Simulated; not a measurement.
## (Al,Ga,In)As: Al9Ga4In3As16

A 32-atom cell of (Al,Ga,In)As started in the zinc blende structure, site fractions Al 0.562, Ga 0.250, In 0.188, short-range order -0.23 among the nearest mixed sites of the first mixed sublattice (0 is random, a negative value favours unlike neighbours), space group Cm at the end.

The mixing enthalpy is taken against the end members in the zinc blende type, relaxed in the same cell and mesh.

Method: PBE (plane waves to 420 eV, PAW). No spin–orbit coupling; PBE gaps are too small against experiment. Its k-point mesh 3×3×3, Fermi–Dirac width 0.01 eV.

* **volume per atom**: 24.57 Å³
* **Al–As bonds (within 1.22 times the sum of covalent radii)**: 2.490 Å on average, from 2.482 to 2.504 (36)
* **As–Ga bonds (within 1.22 times the sum of covalent radii)**: 2.498 Å on average, from 2.488 to 2.512 (16)
* **As–In bonds (within 1.22 times the sum of covalent radii)**: 2.635 Å on average, from 2.633 to 2.638 (12)
* **mixing enthalpy per site of the mixed sublattice**: 24 meV
* **departure of the mean lattice parameter from Vegard's line**: under 0.15 %, inside the noise of the relaxations
* **PBE gap over the mesh and listed points off it**: 0.84 eV

```xyz
32
Lattice="-5.8060 5.8181 5.8180 5.8061 -5.8188 5.8188 5.8058 5.8186 -5.8186" Properties=species:S:1:pos:R:3 pbc="T T T"
Al     5.7863     2.9152    -2.8911
Al     5.7868     0.0225     0.0058
Al     5.8253    -2.9125     2.9324
Al     2.9069     5.7967    -2.8876
Al     0.0189     0.0176    -0.0044
Ga     2.9010     2.9096    -0.0006
Ga     2.9058     0.0229     2.8861
Al     5.7868     2.9033     2.8865
In     2.9030    -2.9113     5.8204
Al     0.0192     5.7955     0.0027
Al     0.0189     2.9135     2.8915
Ga     2.9005     5.7950     2.8851
Al    -0.0195    -0.0185     5.8125
In     2.9029     2.9106     5.8200
Ga    -2.9055     5.8421     2.9320
In    -2.9031     2.9072     5.8164
As     1.3919    -1.3863     4.2953
As     7.2001     1.3771     1.5320
As     1.4650     4.3490    -1.4400
As    -1.3755     1.3956     4.2874
As     1.4595     1.4754     1.4336
As     4.3465     4.3431     1.4328
As     4.4329     1.3866     4.3127
As    -4.4335     4.4155     4.2929
As    -1.3906     4.4334     1.5253
As     1.3715     7.2196     1.5227
As     1.3725     4.4341     4.3117
As     4.4155    -4.4350     4.2945
As     1.3717     1.3857     7.3262
As     4.4303     4.4402    -4.3052
As     4.3465     1.4762    -1.4340
As     4.4329    -1.4037     1.5224
```
